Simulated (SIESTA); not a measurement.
Worked example: self-consistent single point of Mg2Ge (Fm-3m, 3 atoms in the cell) in SIESTA

Method: LDA PW92, numerical atomic orbitals TZP, PseudoDojo LDA standard norm-conserving potentials (rewritten from UPF to PSML) (SIESTA).

This input was run:

```
# files in the folder: Mg.psml Ge.psml (PseudoDojo LDA standard)
SystemName  Mg2Ge
SystemLabel Mg2Ge

NumberOfAtoms                3
NumberOfSpecies              2
%block ChemicalSpeciesLabel
  1 12 Mg
  2 32 Ge
%endblock ChemicalSpeciesLabel
LatticeConstant              4.503273 Ang
%block LatticeVectors
     0.000000000    0.707106809    0.707106809
     0.707106809    0.000000000    0.707106809
     0.707106809    0.707106809    0.000000000
%endblock LatticeVectors
AtomicCoordinatesFormat      Ang
%block AtomicCoordinatesAndAtomicSpecies
     4.776442500    4.776442500    4.776442500  1
     1.592147500    1.592147500    1.592147500  1
     0.000000000    0.000000000    0.000000000  2
%endblock AtomicCoordinatesAndAtomicSpecies

XC.functional                LDA
XC.authors                   PW92
PAO.BasisSize                TZP
PAO.EnergyShift              0.01 Ry
MeshCutoff                   400 Ry
%block kgrid.MonkhorstPack
    9   0   0  0.0
    0   9   0  0.0
    0   0   9  0.0
%endblock kgrid.MonkhorstPack
OccupationFunction           MP
OccupationMPOrder            0
ElectronicTemperature        0.05 eV

MaxSCFIterations             150
SCF.Mixer.Method             Pulay
SCF.Mixer.Weight             0.1
SCF.Mixer.History            8
SCF.DM.Tolerance             1.0E-04
Diag.ParallelOverK           true
WriteForces                  true
Charge.Mulliken              end
```

Output, abridged:

```
reinit: Reading from file input.fdf

reinit: System Name: Mg2Ge
reinit: System Label: Mg2Ge

coor:   Atomic-coordinates input format  =     Cartesian coordinates
coor:                                          (in Angstroms)

siesta: Atomic coordinates (Bohr) and species
siesta:      9.02617   9.02617   9.02617  1        1
siesta:      3.00872   3.00872   3.00872  1        2
siesta:      0.00000   0.00000   0.00000  2        3

siesta: System type = bulk

initatomlists: Number of atoms, orbitals, and projectors:      3    42    34

siesta: ******************** Simulation parameters ****************************
redata: Spin configuration                          = none
redata: Time-Reversal Symmetry                      = T
redata: Number of Atomic Species                    =        2
redata: Mesh Cutoff                                 =   400.0000 Ry
redata: Net charge of the system                    =     0.0000 |e|
redata: Min. number of SCF Iter                     =        0
redata: Max. number of SCF Iter                     =      150
redata: SCF convergence failure will abort job
redata: SCF mix quantity                            = Hamiltonian
redata: Mix DM or H after convergence               =   F
redata: Recompute H after scf cycle                 =   F
redata: Mix DM in first SCF step                    =   T
redata: No kicks to SCF
redata: DM Mixing Weight for Kicks                  =     0.5000
redata: Require Harris convergence for SCF          =   F
redata: Harris energy tolerance for SCF             =     0.000100 eV
redata: Require DM convergence for SCF              =   T
redata: DM tolerance for SCF                        =     0.000100
redata: Require EDM convergence for SCF             =   F
redata: EDM tolerance for SCF                       =     0.001000 eV
redata: Require H convergence for SCF               =   T
redata: Hamiltonian tolerance for SCF               =     0.001000 eV
redata: Require (free) Energy convergence for SCF   =   F
redata: (free) Energy tolerance for SCF             =     0.000100 eV
redata: Using DFT-D3 dispersion                     =   F
redata: Using Saved Data (generic)                  =   F
redata: Method of Calculation                       = Diagonalization
redata: Electronic Temperature                      =   580.2259 K
redata: Number of TDED substeps                     =        3
redata: Dynamics option                             = Single-point calculation
redata: Save all siesta data in one NC              =   F
redata: ***********************************************************************

%block SCF.Mixers
  Pulay
%endblock SCF.Mixers

%block SCF.Mixer.Pulay
  # Mixing method
  method pulay
  variant stable

  # Mixing options
  weight 0.1000
  weight.linear 0.1000
  history 8
%endblock SCF.Mixer.Pulay

DM_history_depth set to one: no extrapolation allowed by default for geometry relaxation
Size of DM history Fstack: 1
Total number of electrons:    34.000000
Total ionic charge:    34.000000

* ProcessorY, Blocksize:    1  43

* Orbital distribution balance (max,min):    42    42

 Kpoints in:          405 . Kpoints trimmed:          365

siesta: k-grid: Number of k-points = 365
siesta: k-points from Monkhorst-Pack grid
siesta: k-cutoff (effective) =    20.265 Ang
siesta: k-point supercell and displacements
siesta: k-grid:     9     0     0      0.000
siesta: k-grid:     0     9     0      0.000
siesta: k-grid:     0     0     9      0.000

diag: Algorithm                                     = D&C
diag: Parallel over k                               =   F
diag: Use parallel 2D distribution                  =   F
diag: Parallel block-size                           = 43
diag: Parallel distribution                         =     1 x     1
diag: Used triangular part                          = Lower
diag: Absolute tolerance                            =  0.100E-15
diag: Orthogonalization factor                      =  0.100E-05
diag: Memory factor                                 =  1.0000

superc: Internal auxiliary supercell:     5 x     5 x     5  =     125
superc: Number of atoms, orbitals, and projectors:    375   5250   4250

                        Single-point calculation

superc: Internal auxiliary supercell:     5 x     5 x     5  =     125
superc: Number of atoms, orbitals, and projectors:    375   5250   4250

outcell: Unit cell vectors (Ang):
        0.000000    3.184295    3.184295
        3.184295    0.000000    3.184295
        3.184295    3.184295    0.000000

outcell: Cell vector modules (Ang)   :    4.503273    4.503273    4.503273
outcell: Cell angles (23,13,12) (deg):     60.0000     60.0000     60.0000
outcell: Cell volume (Ang**3)        :     64.5758
new_DM -- step:     1
Initializing Density Matrix...

Attempting to read DM from file... Failed...
DM filled with atomic data:

InitMesh: MESH = 48 x 48 x 48 = 110592
InitMesh: Mesh cutoff (required, used) =   400.000   470.998 Ry

stepf: Methfessel-Paxton step function
       Using Hermite-Gauss polynomials of order  0

        iscf     Eharris(eV)        E_KS(eV)     FreeEng(eV)     dDmax    Ef(eV) dHmax(eV)
   scf:    1    -5645.779569    -5651.724707    -5651.724707  1.732930 -3.554095  4.804993
   scf:    2    -5652.011436    -5651.871931    -5651.871931  0.029260 -3.654423  4.158681
   scf:    3    -5652.282752    -5652.147210    -5652.147276  0.125265 -3.409240  1.199877
   scf:    4    -5652.173433    -5652.161738    -5652.161740  0.088493 -3.426534  0.052986
   scf:    5    -5652.161756    -5652.161754    -5652.161756  0.001229 -3.428766  0.018042
   scf:    6    -5652.161770    -5652.161762    -5652.161765  0.001177 -3.427974  0.000415
   scf:    7    -5652.161762    -5652.161762    -5652.161765  0.000041 -3.427935  0.000535

SCF Convergence by DM+H criterion
max |DM_out - DM_in|         :     0.0000412581
max |H_out - H_in|      (eV) :     0.0005350659
SCF cycle converged after 7 iterations

Using DM_out to compute the final energy and forces

siesta: E_KS(eV) =            -5652.1618

siesta: E_KS - E_eggbox =     -5652.1618

siesta: Atomic forces (eV/Ang):
     1    0.000000    0.000000    0.000000
     2   -0.000000   -0.000000   -0.000000
     3   -0.000000   -0.000000   -0.000000
   Tot    0.000000    0.000000    0.000000
   Max    0.000000
   Res    0.000000    sqrt( Sum f_i^2 / 3N )
   Max    0.000000    constrained

Stress tensor Voigt[x,y,z,yz,xz,xy] (kbar):        2.70        2.70        2.70        0.00        0.00        0.00
(Free)E + p*V (eV/cell)    -5652.2704
Target enthalpy (eV/cell)    -5652.1618

siesta: Program's energy decomposition (eV):
siesta: Ebs     =     -1216.982381
siesta: Eions   =      6395.789888
siesta: Ena     =       308.633083
siesta: Ekin    =      3652.466078
siesta: Enl     =     -2239.642594
siesta: Eso     =         0.000000
siesta: Edftu   =         0.000000
siesta: DEna    =        23.829140
siesta: DUscf   =         1.082690
siesta: DUext   =         0.000000
siesta: Ex      =      -922.950173
siesta: Ec      =       -79.790098
siesta: Exc     =     -1002.740271
siesta: Eharris =     -5652.161762
siesta: Etot    =     -5652.161762
siesta: FreeEng =     -5652.161765

siesta: Stress tensor (static) (eV/Ang**3):
siesta:     0.001682    0.000000    0.000000
siesta:     0.000000    0.001682    0.000000
siesta:     0.000000    0.000000    0.001682

siesta: Cell volume =         64.575813 Ang**3

siesta: Pressure (static):
siesta:                Solid            Molecule  Units
siesta:          -0.00001832         -0.00001832  Ry/Bohr**3
siesta:          -0.00168249         -0.00168251  eV/Ang**3
siesta:          -2.69564488         -2.69567097  kBar

mulliken: Atomic and Orbital Populations:

Species: Mg
Atom  Qatom  Qorb
               2s      3s      3s      3s      2py     2pz     2px     3py
               3pz     3px
   1  9.359   1.973   0.335  -0.238   0.497   2.018   2.018   2.018   0.246
              0.246   0.246
   2  9.359   1.973   0.335  -0.238   0.497   2.018   2.018   2.018   0.246
              0.246   0.246

Species: Ge
Atom  Qatom  Qorb
               4s      4s      4s      4py     4pz     4px     4py     4pz
               4px     4py     4pz     4px     3dxy    3dyz    3dz2    3dxz
               3dx2-y2 4dxy    4dyz    4dz2    4dxz    4dx2-y2
   3 15.282   1.366   0.186  -0.105   0.933   0.933   0.933  -0.902  -0.902
             -0.902   1.151   1.151   1.151   2.006   2.006   2.008   2.006

              2.008   0.060   0.060   0.039   0.060   0.039

mulliken: Qtot =       34.000

Mulliken Atomic Populations:
Atom #   charge [q] valence [e]  Species
     1     0.641214    9.358786  Mg
     2     0.641214    9.358786  Mg
     3    -1.282428   15.282428  Ge
 Total    -0.000000
```

The run converged in 7 iterations.

The starting cell comes from a database of computed structures (which also holds hypothetical and non-ambient phases and stackings), without a prior relaxation at this level. Values carry the incompleteness of an atom-centred basis.
